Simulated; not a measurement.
Cost and result by functional for the adsorption energy of H on the unreconstructed (101) (indexed on the two-atom tetragonal cell) surface of TiAl (top plane Al + Ti), one in a 2x1 cell, started at the site 'top Ti', in the program (plane waves, PAW). In the PBE relaxation H left that site and ended between one Ti (1.88 Å) and two Al (2.00 Å), so the energies are for this hollow, not for the top site. They are taken against half an H2 molecule; negative means bound. Single points on the PBE structure, on one kind of machine; costs are rough ratios of the slab run's core time (references not counted) to the cheapest single point. r2SCAN's cost holds its higher cutoff (500 against 420 eV). The yardstick is r2SCAN, the highest level run here, not a measurement. No spin polarisation.

```
functional                     relative cost  adsorption energy (eV)  less r2SCAN (eV)
-----------------------------  -------------  ----------------------  ----------------
RPBE                                       1                   -0.09              0.13
r2SCAN                                     2                   -0.22              0.00
PBE (the relaxed run's value)              –                   -0.20              0.01
```

RPBE binds H more weakly than r2SCAN by 0.13 eV; PBE's value differs from r2SCAN's by only 0.01 eV. Closeness to the yardstick is no proof of accuracy.

The program is a first-principles code.
